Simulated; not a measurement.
# Worked example: self-consistent single point of a (001) slab of TiO2 (cut from a parent of space group no. 136; 18 atoms in the cell) in the unnamed code

Level of theory: PBE, PAW files (plane waves; the unnamed code).

This input was run:

Unnamed-code input:
```yaml
crystal:
  lattice:
    - [4.532682, 0.000000, 0.000000]
    - [0.000000, 4.532682, 0.000000]
    - [0.000000, 0.000000, 23.398100]
  atoms:
    - { symbol: Ti, position: [0.500000, 0.500000, 0.405144] }
    - { symbol: Ti, position: [0.000000, 0.000000, 0.341908] }
    - { symbol: Ti, position: [0.500000, 0.500000, 0.531616] }
    - { symbol: Ti, position: [0.000000, 0.000000, 0.468380] }
    - { symbol: Ti, position: [0.500000, 0.500000, 0.658092] }
    - { symbol: Ti, position: [0.000000, 0.000000, 0.594856] }
    - { symbol: O, position: [0.695680, 0.695680, 0.341908] }
    - { symbol: O, position: [0.304320, 0.304320, 0.341908] }
    - { symbol: O, position: [0.804320, 0.195680, 0.405144] }
    - { symbol: O, position: [0.195680, 0.804320, 0.405144] }
    - { symbol: O, position: [0.695680, 0.695680, 0.468380] }
    - { symbol: O, position: [0.304320, 0.304320, 0.468380] }
    - { symbol: O, position: [0.804320, 0.195680, 0.531616] }
    - { symbol: O, position: [0.195680, 0.804320, 0.531616] }
    - { symbol: O, position: [0.695680, 0.695680, 0.594856] }
    - { symbol: O, position: [0.304320, 0.304320, 0.594856] }
    - { symbol: O, position: [0.804320, 0.195680, 0.658092] }
    - { symbol: O, position: [0.195680, 0.804320, 0.658092] }
kpoints:
  mp_grid: { grid: [3, 3, 1] }
hamiltonian:
  xc: pbe
  pseudopotentials: { paw: { folder: ./paw }, kind: paw }
scf:
  occupations: { method: cold, width: 0.272 eV }
output:
  forces: true
  eigenvalues: true
  stress: true
```

The program printed (abridged):

```
WARN the atoms were moved onto the symmetric positions of the space group found under crystal.symmetry.tolerance 1.0e-5 (fractional …
WARN basis.ecutwfc = 420 eV, the default
WARN dft: RAYON_NUM_THREADS=1 ignored (pool sized by the plan → 1); use --threads N
Pseudopotentials: kind: paw
Pseudopotential: Ti, paw, valence charge 12
Pseudopotential: O, paw, valence charge 6
Crystal: 18 atoms, lattice volume = 480.719 Å³
Basis set: ecut = 420 eV, 9399 PW (Γ), exchange–correlation on 64×64×320 points (8 copies of the dense FFT grid, shifted against one another)
Bands: 90, of which v1, the nominal top of the filled ones, is band 72 counted from 1 (71 counted from 0)
Symmetry: 8 space group operations
Space group: P-421m (ITA 113), of the structure as read, at distance tolerance 7.8e-5 Å
k-points: 3 of 9
Initial density: superposition of atomic densities (neutral atoms: chi_scale 0, normalization atom)
Initial wavefunctions: pseudopotential atomic-orbital guess
Eigensolver: davidson
Functional: x = pbe(κ = 0.804, μ = 0.2195149727645171), c = pbe(β = 0.06672455060314922)
SCF iter   1: F=—  HF=-21858.659943 eV  |F-HF|=—  |Δ(HF+E_count)|=         —  Δρ=1.58e-1  dr2=1.34e2  ethr=3.10e-3  ⟨swp⟩=5.0  Hψ=1100  notcnv=0
all-band conjugate gradients solve this SCF's bands
preconditioner: auto → Resta (q_TF=auto, 2.232 Å⁻¹)
SCF iter   2: F=—  HF=-21843.402950 eV  |F-HF|=—  |Δ(HF+E_count)|=    1.53e1  S|Δr|=    0.00e0  Δρ=2.34e-1  dr2=3.15e2  ethr=3.10e-3  ⟨swp⟩=4.0  Hψ=717  notcnv=0  defer=38  recentre
preconditioner: auto → LDOS
SCF iter   3: F=—  HF=-21833.458404 eV  |F-HF|=—  |Δ(HF+E_count)|=    9.94e0  S|Δr|=    0.00e0  Δρ=7.76e-2  dr2=3.77e1  ethr=3.10e-3  ⟨swp⟩=3.3  Hψ=739  notcnv=0  defer=13
   [... lines left out ...]
SCF iter  16: F=—  HF=-21825.896172 eV  |F-HF|=—  |Δ(HF+E_count)|=         —  Δρ=6.26e-6  dr2=8.26e-7  ethr=1.42e-11  ⟨swp⟩=2.0  Hψ=397  notcnv=0
SCF iter  17: F=—  HF=-21802.474789 eV  |F-HF|=—  |Δ(HF+E_count)|=    2.34e1  S|Δr|=   9.63e-6  Δρ=2.63e-2  dr2=4.60e0  ethr=1.42e-11  ⟨swp⟩=9.0  Hψ=2148  notcnv=0  defer=18  recentre
SCF iter  18: F=—  HF=-21825.896169 eV  |F-HF|=—  |Δ(HF+E_count)|=    2.34e1  S|Δr|=   9.63e-6  Δρ=3.40e-6  dr2=3.43e-7  ethr=1.42e-11  ⟨swp⟩=9.3  Hψ=2064  notcnv=0  defer=27
SCF iter  19: F=—  HF=-21825.896171 eV  |F-HF|=—  |Δ(HF+E_count)|=   1.67e-6  S|Δr|=   1.86e-9  Δρ=5.04e-6  dr2=3.73e-7  ethr=1.42e-11  ⟨swp⟩=3.0  Hψ=550  notcnv=0  defer=27
SCF iter  20: F=—  HF=-21825.896161 eV  |F-HF|=—  |Δ(HF+E_count)|=   9.54e-6  S|Δr|=   2.81e-9  Δρ=1.17e-5  dr2=8.37e-7  ethr=1.42e-11  ⟨swp⟩=4.0  Hψ=696  notcnv=0  defer=27  recentre
SCF iter  21: F=-21825.896172 eV  HF=-21825.896171 eV  |F-HF|=9.33e-7  |Δ(HF+E_count)|=   9.85e-6  S|Δr|=   1.16e-9  Δρ=1.61e-6  dr2=4.04e-8  ethr=1.42e-11  ⟨swp⟩=11.0  Hψ=1526  notcnv=0
SCF 1 converged in 21 iterations: F = -21825.896172 eV  dr2 = 4.04e-8
SCF converged after 21 iterations
Stability not checked (fill_not_monotonic)
Free energy (F): -21825.896172 eV
F+E_penalty+E_count: -21825.896172 eV  (lagrangian_ev)
Harris-Foulkes:  -21825.896171 eV  (|F-HF|=9.33e-7)
Internal energy: -21825.896172 eV  (E = F + TS)
E sigma→0 (E₀):  -21825.896172 eV
Fermi energy:    1.532690 eV
Smearing:        width narrowed from 0.2720 eV (input) to 0.1800 eV after iteration 15, whose occupations did not sum to the number of electrons (Fermi level …
Step filling:    the computed levels leave a gap of 1.4627 eV = 8.1 smearing widths
--- Per-component energies (eV) ---
  E_band       = -2390.687747
  E_kinetic    = 3686.278534
  E_local      = -147703.952515  (includes V_loc(G=0)·N_el)
  E_nonlocal   = 971.985844
  E_hartree    = 72080.809978
  E_xc         = -1556.665202
  E_vxc        = -1969.466042  (∫ρ·V_xc dr)
  E_paw        = -8189.378757  (= ΣΔE_a)
  E_vpaw       = -1537.213289  (= ΣTr[D̂ρ^β])
  E_aug_tail   = 0.008937  (compensation charges beyond the density's cutoff)
  E_ewald      = 58885.017009
  E_smearing   = 0.000000  (= −TS)
  E_closure    = -0.000000  (closes the sum)
  E_count      = -0.000000  (occupations off the electron count; not in F)
  Σ components = -21825.896172   (vs F -21825.896172, Δ=0.00e0)
--- Forces (eV/Å), atoms counted from 1 ---
  atom   1  Ti     0.00000000     0.00000000    -2.81585391
  atom   2  Ti     0.00000000    -0.00000000     3.83581353
  atom   3  Ti    -0.00000000     0.00000000    -0.47148978
  atom   4  Ti    -0.00000000    -0.00000000     0.47148978
  atom   5  Ti     0.00000000     0.00000000    -3.83581353
  atom   6  Ti     0.00000000     0.00000000     2.81585391
   [... lines left out ...]
  atom  15  O     -0.63088354    -0.63088354     0.99753454
  atom  16  O      0.63088354     0.63088354     0.99753454
  atom  17  O     -1.94405772     1.94405772     0.44119541
  atom  18  O      1.94405772    -1.94405772     0.44119541
  max |Σ_I F_I| component: 2.22e-16 eV/Å
--- Stress (GPa, compression-positive) ---
        0.302428       0.000000       0.000000
        0.000000       0.302428      -0.000000
        0.000000      -0.000000      -0.682214
  P = ⅓ Tr σ = -0.0258 GPa (-0.258 kbar)
  The stress holds the Pulay correction. Without it, at fixed plane waves, as pw.x and ABINIT print it: P = -0.1964 GPa
--- Band table (eV) ---
  k-point 0: bands = ["-56.7568", "-56.7568", "-56.3006", "-56.2899", "-55.9876", "-55.9869", "-33.2374", "-33.2360", "-33.0994", "-33.0994", "-32.7097", "-32.7097", "-32.6925", "-32.6877", "-32.6118", "-32.6118", "-32.5056", "-32.5056", "-32.3105", [...]
  k-point 1: bands = ["-56.7567", "-56.7567", "-56.2979", "-56.2925", "-55.9874", "-55.9871", "-33.2385", "-33.2378", "-33.0984", "-33.0984", "-32.7127", "-32.7122", "-32.6993", "-32.6984", "-32.5875", "-32.5844", "-32.5175", "-32.5163", "-32.3169", [...]
  k-point 2: bands = ["-56.7567", "-56.7566", "-56.2964", "-56.2938", "-55.9873", "-55.9871", "-33.2378", "-33.2364", "-33.1015", "-33.0994", "-32.7132", "-32.7129", "-32.6979", "-32.6911", "-32.6195", "-32.5913", "-32.5145", "-32.5045", "-32.3167", [...]
```

The run converged in 21 iterations.

The starting cell comes from a database of computed structures (which also holds hypothetical and non-ambient phases and stackings), without a prior relaxation at this level. The slab is cut from that crystal, and its faces are unrelaxed. Its lattice was rescaled in the plane by a random factor within 2.5 % of one. Spin polarisation is off, though cut faces can carry moments; a gap of a slab can lie between surface states. Forces in this geometry exceed 1 eV/Å.

Cost on one core of a shared machine: roughly 30 s.
